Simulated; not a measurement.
Adsorption energy and surface dipole of Mg on the 1x1 (0001) surface of hexagonal WC (cut with top plane W), one in a 2x1 cell, started at the site 'hollow W-W-W', worked from the runs' numbers; total energies count from the potentials' own zero.

Method: PBE (plane waves to 420 eV, PAW).

Model: 15-atom slab, 8.4 Å thick at the start under the adsorbate (thin: gaps and levels are the slab's own), 6x12x1 mesh, Fermi-Dirac 0.1 eV, dipole correction, 6 atoms held, the rest relaxed; symmetry of the start imposed; no spin, no spin-orbit, no U, no dispersion correction. At the end it is bonded to 2 W. In PBE it is, or lies within 0.03 eV of, the lowest of the starts that converged.

```csv
quantity,value
slab with the adsorbate,-86503.948 eV
"clean slab, same cell and mesh",-84579.817 eV
"reference, an atom of hcp Mg",-1923.802 eV
area of the cell,14.79 Å²
change of the step from the bottom to the top vacuum level,-1.190 eV
```

Question: What is the adsorption energy against this reference?

Answer: E(slab + adsorbate) − E(slab) − E(reference) = -0.33 eV, so in this state the adsorbate is more stable than in the reference, at a coverage of 6.76 a nm².

Question: What dipole does adsorption add to the slab along the outward normal (Helmholtz relation, ε₀ = 0.005526 e/(V·Å))?

Answer: p = −ε₀·A·ΔV = 0.097 e·Å = 0.47 D; its positive end points to the vacuum, which lowers the vacuum level.
